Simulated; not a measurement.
A periodic model of liquid or glassy (it is in mid-quench) Si24O50Ti: The frame is taken from the quench, at a set temperature of 2537 K (mean kinetic temperature of the ramp that ends there 2886 K), run with the CHGNet potential and a short-range wall. O atoms were pushed apart under 1.9 Å during the dynamics, to hinder bonds among them. The volume is set by the preparation, not predicted. It is a model cell: composition and starting density were chosen by hand, and all elements were melted together. The stretch lasted under a few ps.

```xyz
75
Lattice="10.4055 0.0000 0.0000 0.0000 10.4055 0.0000 0.0000 0.0000 10.4055" Properties=species:S:1:pos:R:3 pbc="T T T"
Si     7.4346     4.2771     4.6809
Si     3.8444     9.0723     3.8739
Si     0.7904     3.2199     1.8137
Si     6.9561     9.5977     3.8043
Si     4.7802     5.9580     2.8879
Si     7.8770     6.8488     3.0981
Si     4.2187     4.6316     7.4612
Si     5.1714     1.8967     0.2013
Si     8.7382    10.3531     8.0126
Si     4.3604     1.6318     7.5730
Si     5.1447     7.2330     0.1955
Si    10.2883     2.7746     4.8013
Si     6.2298     6.1989     6.7904
Si     0.2658     7.5163     1.1990
Si     0.8977     9.1640     8.8453
Si     0.2252     5.1368    10.0003
Si     6.4215     9.5377     7.2432
Si     6.2760     4.6555     9.7843
Si     3.5718     3.0147     2.6753
Si     0.9963     1.4864     9.7463
Si     2.8369     1.0162     5.0723
Si     1.1108     3.9569     7.2914
Si     5.6311     9.8889     1.3778
Si     2.4485     7.1383     9.9014
O      9.0536     7.6688     2.1668
O      4.1693     6.8190     1.4024
O      1.1153     1.7307     1.0884
O      6.3208     6.4166    10.2784
O      7.7614     8.1009     4.3041
O      1.9287     5.6046     9.6228
O      6.0337     0.5627     0.2211
O      6.9160     9.6806     2.3083
O      1.1817     2.6387     8.4125
O      6.3611     3.0249    10.1823
O      5.1085     0.1327     7.3498
O      1.3363     1.8000     4.8901
O      3.7307     1.6750     3.8888
O      3.0280     1.2202     6.4769
O     10.0981     3.2471     3.0762
O      0.8769     3.9988     5.3732
O      4.2117     2.5336     1.2905
O      1.6999     0.0553     9.1185
O      4.1683     4.5206     2.6891
O      5.3969     9.6596     4.5921
O      2.6248     4.6914     7.3331
O      0.0329     8.7920     0.1819
O      4.8902     3.2581     6.8229
O      5.3672     8.7526     0.5155
O      6.9080     2.8623     4.0849
O      2.1331     3.7338     2.5321
O      9.8599     1.4934     6.0199
O      4.6201     5.9685     6.4824
O      7.2929     9.5440     8.6383
O      4.0069     1.7203     9.2404
O      6.9247     5.0983     5.9333
O      6.4797     7.9246     6.6869
O      1.6928     7.4791     1.3397
O      8.4916     5.3841     3.4522
O     10.0309     8.8629     7.8738
O      9.6425     1.1877     8.7938
O      2.5142     9.8740     4.6934
O     10.2958     3.6119     0.2008
O      6.8676     5.6000     8.1402
O      0.1172     4.8773     8.1516
O      3.9386     7.3436     4.0081
O      7.8835     0.3384     4.2331
O      4.7980     4.5310     9.1605
O      6.3508     6.1002     3.4128
O      1.9480     8.0393     8.6816
O      3.9846     7.3635     9.4565
O      4.3347     9.8759     2.3510
O      8.6999     3.3545     5.4118
O      9.7949     6.2196     0.3427
O      7.4704     0.2899     6.8353
Ti     7.8859     1.7466     5.4939
```

Method: PBE, scalar-relativistic without spin-orbit coupling (plane waves to 420 eV, PAW). Sampling: the zone centre alone; Fermi-Dirac width 0.1 eV; no spin polarisation.

**Question.** What static pressure (without the ions' kinetic part) does the frame have on this sampling and cutoff?

**Answer.** -2.00 GPa

**Question.** Predict the force on each atom.

**Answer.** 
```tsv
atom	Fx	Fy	Fz
Si1	3.80	1.51	-3.46
Si2	2.65	-0.20	0.12
Si3	-3.96	-1.95	-0.07
Si4	-0.99	-4.53	6.35
Si5	-2.22	6.02	-0.17
Si6	3.50	1.89	2.43
Si7	-0.26	0.66	1.17
Si8	-0.85	2.05	-4.30
Si9	1.99	-1.66	2.86
Si10	-1.74	-0.67	-0.94
Si11	-6.24	3.62	0.64
Si12	4.24	-0.81	0.98
Si13	-0.30	3.94	2.10
Si14	-15.27	2.35	-2.51
Si15	-5.68	-1.96	2.82
Si16	2.63	-2.30	-6.05
Si17	-1.71	-3.12	1.19
Si18	-1.00	3.24	-4.82
Si19	0.09	-2.15	2.78
Si20	-2.15	1.27	-3.71
Si21	-6.55	1.24	-9.57
Si22	0.90	-0.10	-0.80
Si23	0.63	3.34	3.97
Si24	0.20	-1.84	0.97
O25	1.13	-1.00	-0.01
O26	1.59	-3.32	3.90
O27	0.55	-0.92	-2.99
O28	6.23	-6.87	0.33
O29	-1.69	0.36	-2.34
O30	-1.81	0.31	3.04
O31	-0.63	1.36	1.42
O32	-0.04	0.07	-5.24
O33	1.34	-1.16	1.16
O34	1.23	1.64	0.83
O35	-0.13	0.71	0.19
O36	1.03	-1.17	-2.25
O37	1.10	3.92	-3.07
O38	4.73	2.48	12.06
O39	0.58	-1.43	0.22
O40	-0.82	0.95	4.86
O41	0.11	-1.16	0.23
O42	0.66	4.57	1.80
O43	2.72	0.75	1.88
O44	0.21	-0.68	-0.62
O45	-0.58	-1.24	-0.20
O46	0.94	0.79	-2.31
O47	-0.54	-3.61	1.52
O48	0.35	-5.44	-5.10
O49	-1.48	0.42	0.85
O50	-1.56	-0.78	-1.06
O51	-4.02	0.60	-1.58
O52	0.60	-1.29	1.95
O53	2.09	-0.57	1.40
O54	2.07	0.45	-0.70
O55	1.23	-1.19	-3.48
O56	-0.79	0.46	0.75
O57	10.57	-1.89	-0.29
O58	-0.55	-1.94	2.30
O59	-2.03	3.62	-0.42
O60	-1.26	-2.31	0.32
O61	3.10	-3.01	-2.11
O62	2.04	1.77	2.62
O63	0.12	-1.67	3.05
O64	-1.77	1.09	2.24
O65	0.35	0.69	-1.74
O66	1.83	3.85	2.30
O67	-2.62	0.64	-2.24
O68	-3.37	0.11	-2.15
O69	0.08	-1.03	-0.78
O70	0.64	-0.70	0.09
O71	-2.12	-0.28	1.50
O72	1.43	3.74	-0.43
O73	1.01	0.98	0.80
O74	3.67	3.33	-2.93
Ti75	0.78	-4.81	-1.57
```
(forces in eV/Å)
